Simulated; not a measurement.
# ZnSiP2: transverse stress against strain

ZnSiP2 (chalcopyrite, I-42d, 18.707 Å³/atom and stress up to 0.01 GPa in the relaxed cell, c along z) under a strain ε along c (axis z), the other axes held. PBEsol in a plane-wave DFT program (PAW, default set), 420 eV, 9×9×9 Γ-centred mesh, Fermi-Dirac smearing 0.05 eV; ions are relaxed, or left where forces stay under 0.02 eV/Å, within the symmetry of each cell. Stress is positive for a compressed cell.

Here s stands for strain and y for stress xx.

| strain (%) | stress xx (GPa) |
|---|---|
| -1.50 | 1.10 |
| -0.75 | 0.53 |
| 0.00 | 0.00 |
| 0.75 | -0.50 |
| 1.50 | -0.97 |
| 3.00 | ? |

The 5 complete rows are fitted with a straight line, y against s. Means: s 0, y 0.032. About the means, the sum of products is -3.8775 and the sum of squares of s is 5.6250; the slope is their ratio. Least squares gives y = 0.032 - 0.6893·s. Residuals (row less fit): 0.034, -0.019, -0.032, -0.015, 0.032; standard error 0.036 (degrees of freedom: 3). The slope gives the elastic constant C13 = 69 ± 1 GPa (± standard error of the fit, which holds the terms cut off).

### Question
What does the fit predict for y at s = 3.00, and how far is the calculated value from it?

### Answer
y = 0.032 - 0.6893 × 3.00 = -2.036 GPa. The calculation gives -1.83 GPa, 0.206 GPa above the prediction (7.0 % of the range of y in the table). The row lies outside the fitted rows, so this is an extrapolation. From the scatter of the fitted rows alone, a prediction at this place has a standard error of 0.059 GPa, so the miss is 3.5 times that.

A polynomial of degree 2 through the 8 other runs of the series gives -1.83 there, so most of the miss is curvature that the fit leaves out. Rows are the converged runs of the series near zero and its far end; series whose fitted rows scatter by over a few per cent of the range, as at a crossing or softening among them, aren't shown in this form, nor equations of state whose B0' disagrees with the runs' pressures. Most that stay on the fit to the last digits aren't either.
